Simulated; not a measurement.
```xyz
24
Lattice="4.0642 0.0000 0.0000 0.0000 4.0642 0.0000 0.0000 0.0000 34.6638" Properties=species:S:1:pos:R:3 pbc="T T T"
Ga     0.0000     0.0000     0.0075
As     2.0321     0.0000     1.4421
Ga     2.0321     2.0321     2.8748
As     0.0000     2.0321     4.3103
Ga     0.0000     0.0000     5.7454
As     2.0321     0.0000     7.1803
Ga     2.0321     2.0321     8.6156
As     0.0000     2.0321    10.0504
Ga     0.0000     0.0000    11.4856
As     2.0321     0.0000    12.9205
Ga     2.0321     2.0321    14.3557
As     0.0000     2.0321    15.7905
Ga     0.0000     0.0000    17.2257
As     2.0321     0.0000    18.6606
Ga     2.0321     2.0321    20.0959
As     0.0000     2.0321    21.5308
Ga     0.0000     0.0000    22.9664
As     2.0321     0.0000    24.4013
Ga     2.0321     2.0321    25.8372
As     0.0000     2.0321    27.2727
Ga     0.0000     0.0000    28.7111
As     2.0321     0.0000    30.1310
In     2.0321     2.0321    31.7962
P      0.0000     2.0321    33.3530
```

Methods: PBE (plane waves to 420 eV, PAW); HSE06 (plane waves to 420 eV, PAW). Geometries and values that name no level are of the first. Spin–orbit coupling is left out; PBE gaps are too small against experiment. Its k-point mesh 8×8×1, Fermi–Dirac width 0.01 eV. HSE06 ran on meshes of its own (4×4×1); its edges and gaps are taken over the mesh and over extra points off it, mostly where PBE has its edges.

Problem. This cell holds two materials in layers. Name them, and give its gap.

Solution. A (001) superlattice of 11 double layers of GaAs and 1 of InP (both in the zinc blende type), in-plane lattice that of GaAs; the cell holds Ga11As11In1P1; its two interfaces are unlike, and offsets are their mean.
| Quantity | Value |
|---|---|
| strain of bulk InP held on this lattice, in plane and along the normal | -3.55 %, then +3.66 % |
| PBE gap of the superlattice over the mesh and listed points off it | 0.14 eV |
| HSE06 gap of the superlattice over the mesh and listed points off it | 0.98 eV |
